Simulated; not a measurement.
Consider this model of amorphous Zn24Sb24.

```xyz
48
Lattice="10.3100 0.4954 0.4092 0.4954 10.2403 0.5831 0.4092 0.5831 10.1884" Properties=species:S:1:pos:R:3 pbc="T T T"
Zn     5.3345     3.2438     0.9102
Zn    10.6275     9.5827     4.0568
Zn     4.5701     9.5872     7.1389
Zn     7.0420     9.3252     6.7557
Zn     9.8876     6.9356     4.6516
Zn     8.5820     8.5672     2.4902
Zn    10.7395     8.0456     9.1834
Zn     8.9759     6.3843     0.9877
Zn     4.1717     2.3936     7.3453
Zn     7.6097     4.3833     2.1436
Zn     0.5825     1.1565     8.2176
Zn     7.8199     3.9862     9.6693
Zn     3.1205     3.1076     2.3028
Zn     1.4386     4.7731     3.4006
Zn     5.9544     5.8169     9.4355
Zn     5.3272     1.0252     5.1177
Zn     1.3608     5.2730     5.9147
Zn     9.8010     1.5277     4.8614
Zn     3.6019     8.3131     1.1238
Zn     3.1102     3.6644     5.0402
Zn     4.0574     5.6824     3.6095
Zn     1.4779    10.0539     1.0594
Zn     6.7741     4.6451     5.7775
Zn     8.7701     9.6121    10.1499
Sb     7.6568     0.5591     3.2881
Sb     5.5650     3.2404     3.6861
Sb     8.4675     6.5869     8.4718
Sb     1.8985     0.8280     2.8806
Sb    10.2801     3.8590     1.6816
Sb     6.8132     2.6164     7.4924
Sb     6.0876     8.6183     9.3642
Sb     2.5954     9.1107     9.0116
Sb     4.3058     5.2468     7.2826
Sb     0.8920     7.0767     1.9232
Sb     9.1347    10.7148     7.6304
Sb     3.8489     7.5342     5.5161
Sb     8.7438     1.3726     0.6743
Sb     3.1542     2.4435     9.8385
Sb    10.0876     4.0900     7.7713
Sb     7.3513     7.1724     5.2312
Sb     9.2379     4.0960     4.5360
Sb     4.8464     9.4288     3.1921
Sb     5.7745     1.1461    10.2706
Sb     1.8352     5.1824     8.9628
Sb     3.4146     5.4704     0.9351
Sb     1.0144     7.9495     6.0765
Sb     6.4745     6.8565     2.3464
Sb     2.1564     1.2782     5.9502
```

All values below come from PBE-D3(BJ), scalar-relativistic without spin-orbit coupling (plane waves to 420 eV, PAW).

It comes from a melt-quench run on a machine-learned potential (CHGNet), relaxed afterwards by DFT. The hot cell was widened where its pressure passed 15 GPa and then brought back towards the set density. It is the lowest in DFT energy of 3 quenches. It is a model cell: composition and starting density were chosen by hand, and all elements were melted together. The geometry includes D3(BJ) dispersion. Its density started from a set value of 5.86 and ended at 6.98 g/cm³. That is denser than crystalline ZnSb, which is unusual for a glass, so the coordination numbers are those of a compacted model and may be too high for a real film. The quench (nominally 53 K/ps over its main leg) was far faster than any real one, so the model tends to hold more defects than a real film. One small periodic cell is one sample of the glass; other quenches scatter about these values. Volume and shape were free in the relaxation. Stress components on the final sampling reach 1.0 GPa. On a 2×2×2 Γ-centred mesh force components of up to 0.52 eV/Å stay, since the relaxation ran on one k-point at (1/4, 1/4, 1/4).

Bonds are counted up to Zn-Zn 3.02 Å, Zn-Sb 3.12 Å, Sb-Sb 3.28 Å.

Q: Give the coordination numbers, mean bond lengths and angles.

A: 
The mean coordination of Zn is 6.54 (3 with 5, 10 with 6, 6 with 7, 5 with 8) and the mean coordination of Sb is 5.62 (3 with 4, 8 with 5, 8 with 6, 5 with 7). The mean Zn-Sb bond is 2.805 Å (spread 0.110 Å, 91 counted), the mean Zn-Zn bond is 2.697 Å (spread 0.133 Å, 33 counted) and the mean Sb-Sb bond comes out as 3.056 Å (spread 0.099 Å, 22 counted). The bond angle at Zn is mean 100.8°, spread 30.7°. The bond angle at Sb is mean 100.7°, spread 29.4°.

Q: What Bader charges do the atoms carry, from a run on one k-point at (1/4, 1/4, 1/4)?

A: Means (range): Zn +0.13 e (+0.06 to +0.20), Sb -0.13 e (-0.31 to -0.01).
```json
[
 {"atom": "Zn1", "charge (e)": "+0.08"},
 {"atom": "Zn2", "charge (e)": "+0.14"},
 {"atom": "Zn3", "charge (e)": "+0.13"},
 {"atom": "Zn4", "charge (e)": "+0.16"},
 {"atom": "Zn5", "charge (e)": "+0.14"},
 {"atom": "Zn6", "charge (e)": "+0.11"},
 {"atom": "Zn7", "charge (e)": "+0.11"},
 {"atom": "Zn8", "charge (e)": "+0.17"},
 {"atom": "Zn9", "charge (e)": "+0.14"},
 {"atom": "Zn10", "charge (e)": "+0.14"},
 {"atom": "Zn11", "charge (e)": "+0.14"},
 {"atom": "Zn12", "charge (e)": "+0.14"},
 {"atom": "Zn13", "charge (e)": "+0.12"},
 {"atom": "Zn14", "charge (e)": "+0.06"},
 {"atom": "Zn15", "charge (e)": "+0.14"},
 {"atom": "Zn16", "charge (e)": "+0.14"},
 {"atom": "Zn17", "charge (e)": "+0.13"},
 {"atom": "Zn18", "charge (e)": "+0.19"},
 {"atom": "Zn19", "charge (e)": "+0.17"},
 {"atom": "Zn20", "charge (e)": "+0.07"},
 {"atom": "Zn21", "charge (e)": "+0.20"},
 {"atom": "Zn22", "charge (e)": "+0.16"},
 {"atom": "Zn23", "charge (e)": "+0.18"},
 {"atom": "Zn24", "charge (e)": "+0.07"},
 {"atom": "Sb25", "charge (e)": "-0.13"},
 {"atom": "Sb26", "charge (e)": "-0.31"},
 {"atom": "Sb27", "charge (e)": "-0.10"},
 {"atom": "Sb28", "charge (e)": "-0.12"},
 {"atom": "Sb29", "charge (e)": "-0.09"},
 {"atom": "Sb30", "charge (e)": "-0.18"},
 {"atom": "Sb31", "charge (e)": "-0.17"},
 {"atom": "Sb32", "charge (e)": "-0.12"},
 {"atom": "Sb33", "charge (e)": "-0.14"},
 {"atom": "Sb34", "charge (e)": "-0.26"},
 {"atom": "Sb35", "charge (e)": "-0.19"},
 {"atom": "Sb36", "charge (e)": "-0.05"},
 {"atom": "Sb37", "charge (e)": "-0.10"},
 {"atom": "Sb38", "charge (e)": "-0.09"},
 {"atom": "Sb39", "charge (e)": "-0.11"},
 {"atom": "Sb40", "charge (e)": "-0.15"},
 {"atom": "Sb41", "charge (e)": "-0.15"},
 {"atom": "Sb42", "charge (e)": "-0.05"},
 {"atom": "Sb43", "charge (e)": "-0.02"},
 {"atom": "Sb44", "charge (e)": "-0.01"},
 {"atom": "Sb45", "charge (e)": "-0.15"},
 {"atom": "Sb46", "charge (e)": "-0.18"},
 {"atom": "Sb47", "charge (e)": "-0.15"},
 {"atom": "Sb48", "charge (e)": "-0.20"}
]
```
